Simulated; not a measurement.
The structure below was relaxed with r2SCAN+rVV10 (PAW; 500 eV plane waves; without spin-orbit coupling).

```
C
1.0
    2.45536     0.00000     0.00000
   -1.22768     2.12641     0.00000
    0.00000     0.00000     6.67076
C
4
Cartesian
  0.00000   1.41760   1.66769
  0.00000   0.00000   1.66769
  0.00000   0.00000   5.00307
  1.22768   0.70880   5.00307
```

Find the space group and the Wyckoff positions.

Space group P6₃/mmc (No. 194); a = b = 2.455 Å, c = 6.671 Å, α = β = 90.00°, γ = 120.00°

```csv
atom,site,symmetry,x,y,z
C,2c,-6m2,0.3333,0.6667,0.2500
C,2b,-6m2,0.0000,0.0000,0.2500
```

Describe the coordination.

The crystal has 4 atoms in its conventional cell. Conventional cell: a = 2.4554 Å, b = 2.4554 Å, c = 6.6708 Å, α = 90.00°, β = 90.00°, γ = 120.00°. C1 sees 3 C at 1.418 Å (trigonal planar). C2 has 3 C at 1.418 Å (trigonal planar). (Neighbours: up to the widest gap in distance over summed covalent radii, below 1.35, at either atom.)

No symmetry-breaking start was tried, so stability is untested.
